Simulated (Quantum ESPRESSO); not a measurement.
**A self-consistent single point of a (111) slab of Mg (cut from a parent of space group no. 194; 16 atoms in the cell) with Quantum ESPRESSO**

Method of the run: PBE, SSSP 1.1.2 efficiency (PBE) pseudopotentials (plane waves; Quantum ESPRESSO 7.5).

This input was run:

```fortran
&control
    calculation = 'scf',
    prefix = 'Mg',
    outdir = './tmp/',
    pseudo_dir = './',
    tprnfor = .true.,
    tstress = .true.,
/
&system
    ibrav = 0,
    nat = 16,
    ntyp = 1,
    ecutwfc = 35,
    ecutrho = 280,
    occupations = 'smearing',
    smearing = 'fermi-dirac',
    degauss = 0.0036749,
/
&electrons
    conv_thr = 1.0d-9,
    mixing_beta = 0.5,
/
ATOMIC_SPECIES
Mg    24.3050  Mg.pbe-n-kjpaw_psl.0.3.0.UPF
ATOMIC_POSITIONS bohr
Mg   -0.664436928   17.428362365   13.563320258
Mg   -0.664432074    7.576088618   12.079889674
Mg    6.422901866    2.649961830   11.338343391
Mg    2.879237900   12.502215406   12.821604966
Mg    4.651059691   16.961454147   16.530012417
Mg    4.651064545    7.109180399   15.046750842
Mg    1.107394571    2.183053612   14.305035550
Mg   -2.436269395   12.035307188   15.788297125
Mg   -0.664436972   16.494545928   19.496670775
Mg   -0.664432118    6.642272181   18.013443002
Mg    6.422901822    1.716145393   17.271727709
Mg    2.879232540   11.568419140   18.755158294
Mg    4.651059647   16.027637710   22.463565745
Mg    4.651064501    6.175363963   20.980101359
Mg    1.107394528    1.249237174   20.238386067
Mg   -2.436274754   11.101510922   21.721850453
K_POINTS automatic
4 2 1  0 0 0
CELL_PARAMETERS angstrom
   5.625685000     0.000000000     0.000000000
  -2.812842000    10.674264000     0.000000000
   0.000000000     0.000000000    17.887200000
```

The program printed (abridged):

```
     file Mg.pbe-n-kjpaw_psl.0.3.0.UPF: wavefunction(s)  3S renormalized
     G-vector sticks info
     --------------------
     sticks:   dense  smooth     PW     G-vecs:    dense   smooth      PW
     Sum        4783    2387    661               573535   202629   29495

     bravais-lattice index     =            0
     lattice parameter (alat)  =      10.6310  a.u.
     unit-cell volume          =    7248.5696 (a.u.)^3
     number of atoms/cell      =           16
     number of atomic types    =            1
     number of electrons       =        32.00
     number of Kohn-Sham states=           20
     kinetic-energy cutoff     =      35.0000  Ry
     charge density cutoff     =     280.0000  Ry
     scf convergence threshold =      1.0E-09
     mixing beta               =       0.5000
     number of iterations used =            8  plain     mixing
     Exchange-correlation= SLA  PW   PBX  PBC
                           (   1   4   3   4   0   0   0)

     crystal axes: (cart. coord. in units of alat)
               a(1) = (   1.000000   0.000000   0.000000 )
               a(2) = (  -0.500000   1.897416   0.000000 )
               a(3) = (   0.000000   0.000000   3.179559 )

     reciprocal axes: (cart. coord. in units 2 pi/alat)
               b(1) = (  1.000000  0.263516 -0.000000 )
               b(2) = (  0.000000  0.527033  0.000000 )
               b(3) = (  0.000000 -0.000000  0.314509 )

     ./Mg.pbe-n-kjpaw_psl.0.3.0.UPF
     Pseudo is Projector augmented-wave + core cor, Zval =  2.0
     Shape of augmentation charge: PSQ
     Using radial grid of 1129 points,  4 beta functions with:
     Q(r) pseudized with 0 coefficients

     atomic species   valence    mass     pseudopotential
     Mg                2.00    24.30500     Mg( 1.00)

     No symmetry found

   Cartesian axes

     site n.     atom                  positions (alat units)
         1        Mg     tau(   1) = (  -0.0624999   1.6393901   1.2758269  )
         2        Mg     tau(   2) = (  -0.0624995   0.7126409   1.1362887  )
         3        Mg     tau(   3) = (   0.6041670   0.2492673   1.0665355  )
         4        Mg     tau(   4) = (   0.2708341   1.1760146   1.2060578  )
         5        Mg     tau(   5) = (   0.4374996   1.5954706   1.5548872  )
         6        Mg     tau(   6) = (   0.4375000   0.6687215   1.4153650  )
         7        Mg     tau(   7) = (   0.1041665   0.2053478   1.3455959  )
         8        Mg     tau(   8) = (  -0.2291664   1.1320951   1.4851182  )
         9        Mg     tau(   9) = (  -0.0624999   1.5515511   1.8339445  )
        10        Mg     tau(  10) = (  -0.0624995   0.6248020   1.6944254  )
        11        Mg     tau(  11) = (   0.6041670   0.1614283   1.6246563  )
        12        Mg     tau(  12) = (   0.2708336   1.0881775   1.7641945  )
        13        Mg     tau(  13) = (   0.4374996   1.5076316   2.1130239  )
        14        Mg     tau(  14) = (   0.4375000   0.5808825   1.9734826  )
        15        Mg     tau(  15) = (   0.1041665   0.1175089   1.9037135  )
        16        Mg     tau(  16) = (  -0.2291670   1.0442580   2.0432549  )

     number of k points=     8  Fermi-Dirac smearing, width (Ry)=  0.0037
                       cart. coord. in units 2pi/alat
        k(    1) = (   0.0000000   0.0000000   0.0000000), wk =   0.2500000
        k(    2) = (   0.0000000  -0.2635163   0.0000000), wk =   0.2500000
        k(    3) = (   0.2500000   0.0658791   0.0000000), wk =   0.2500000
        k(    4) = (   0.2500000  -0.1976372   0.0000000), wk =   0.2500000
        k(    5) = (  -0.5000000  -0.1317581   0.0000000), wk =   0.2500000
        k(    6) = (  -0.2500000   0.0658791   0.0000000), wk =   0.2500000
        k(    7) = (  -0.2500000  -0.1976372   0.0000000), wk =   0.2500000
        k(    8) = (   0.5000000  -0.1317582   0.0000000), wk =   0.2500000

     Dense  grid:   573535 G-vectors     FFT dimensions: (  60, 120, 192)

     Smooth grid:   202629 G-vectors     FFT dimensions: (  45,  80, 128)

     Initial potential from superposition of free atoms

     starting charge      31.9852, renormalised to      32.0000

     negative rho (up, down):  1.469E-05 0.000E+00

     Self-consistent Calculation

     iteration #  1     ecut=    35.00 Ry     beta= 0.50
     Davidson diagonalization with overlap
     ethr =  1.00E-02,  avg # of iterations =  2.0

     total energy              =    -537.33180702 Ry
     estimated scf accuracy    <       0.36312162 Ry

     iteration #  2     ecut=    35.00 Ry     beta= 0.50
     Davidson diagonalization with overlap
     ethr =  1.13E-03,  avg # of iterations =  3.1

     total energy              =    -537.37984370 Ry
     estimated scf accuracy    <       0.59909918 Ry

     iteration #  3     ecut=    35.00 Ry     beta= 0.50
     Davidson diagonalization with overlap
     ethr =  1.13E-03,  avg # of iterations =  2.0

     total energy              =    -537.46588312 Ry
     estimated scf accuracy    <       0.02361978 Ry

   [... 12 blocks of this kind left out ...]

     iteration # 16     ecut=    35.00 Ry     beta= 0.50
     Davidson diagonalization with overlap
     ethr =  6.21E-11,  avg # of iterations =  1.9

     total energy              =    -537.47228685 Ry
     estimated scf accuracy    <          7.8E-09 Ry

     iteration # 17     ecut=    35.00 Ry     beta= 0.50
     Davidson diagonalization with overlap
     ethr =  2.42E-11,  avg # of iterations =  4.2

     End of self-consistent calculation

          k = 0.0000 0.0000 0.0000 ( 25277 PWs)   bands (ev):

    -7.0316  -5.8015  -5.6864  -5.1341  -4.0694  -3.8385  -2.7950  -2.1893
    -2.1478  -2.0993  -2.0014  -1.9488  -1.8499  -1.6788  -1.6186  -0.6009
    -0.4327  -0.3646  -0.3186  -0.0887

          k = 0.0000-0.2635 0.0000 ( 25296 PWs)   bands (ev):

    -6.7550  -6.6499  -4.9756  -4.8378  -4.0702  -4.0443  -2.8603  -2.7381
    -2.5025  -2.3746  -2.0673  -1.9517  -1.4070  -1.3769  -0.9207  -0.8114
    -0.7206  -0.5862  -0.4288  -0.4041

   [... 6 blocks of this kind left out ...]

     the Fermi energy is    -0.9541 ev

!    total energy              =    -537.47228685 Ry
     estimated scf accuracy    <          1.8E-10 Ry
     smearing contrib. (-TS)   =      -0.00555537 Ry
     internal energy E=F+TS    =    -537.46673148 Ry

     The total energy is F=E-TS. E is the sum of the following terms:
     one-electron contribution =    -114.45765298 Ry
     hartree contribution      =      63.08287025 Ry
     xc contribution           =     -24.55716252 Ry
     ewald contribution        =      39.12131364 Ry
     one-center paw contrib.   =    -500.65609987 Ry

     convergence has been achieved in  17 iterations

     Forces acting on atoms (cartesian axes, Ry/au):

     atom    1 type  1   force =    -0.00182759    0.00058328    0.00139557
     atom    2 type  1   force =     0.00015675   -0.00446778    0.00447615
     atom    3 type  1   force =     0.00052605    0.00265791    0.00938323
     atom    4 type  1   force =     0.00012332    0.00014769    0.00605518
     atom    5 type  1   force =     0.00033051    0.00035895   -0.00590289
     atom    6 type  1   force =    -0.00127010    0.00073450   -0.00424601
     atom    7 type  1   force =     0.00304527   -0.00013260   -0.00386308
     atom    8 type  1   force =    -0.00367766    0.00385588   -0.00499960
     atom    9 type  1   force =     0.00099988    0.00012361    0.00325917
     atom   10 type  1   force =     0.00080586   -0.00179524    0.00493478
     atom   11 type  1   force =     0.00175880   -0.00086696    0.00586707
     atom   12 type  1   force =    -0.00290110   -0.00019014    0.00607618
     atom   13 type  1   force =     0.00179428   -0.00300945   -0.01036327
     atom   14 type  1   force =    -0.00056904   -0.00082315   -0.00634094
     atom   15 type  1   force =     0.00173914   -0.00012819   -0.00062387
     atom   16 type  1   force =    -0.00103438    0.00295169   -0.00510768

     Total force =     0.025185     Total SCF correction =     0.000008

          total   stress  (Ry/bohr**3)                   (kbar)     P=       -8.47
  -0.00008451  -0.00000166   0.00000105          -12.43       -0.24        0.15
  -0.00000166  -0.00006616  -0.00000137           -0.24       -9.73       -0.20
   0.00000105  -0.00000137  -0.00002214            0.15       -0.20       -3.26

   JOB DONE.
```

The run converged in 17 iterations.

The starting cell comes from a database of computed structures (which also holds hypothetical and non-ambient phases and stackings), without a prior relaxation at this level. The slab is cut from that crystal, and its faces are unrelaxed. Its lattice was rescaled in the plane by a random factor within 2.5 % of one. The two faces of this cut differ, and no dipole correction was used.

Cost on one core of a shared machine: roughly 4 min.
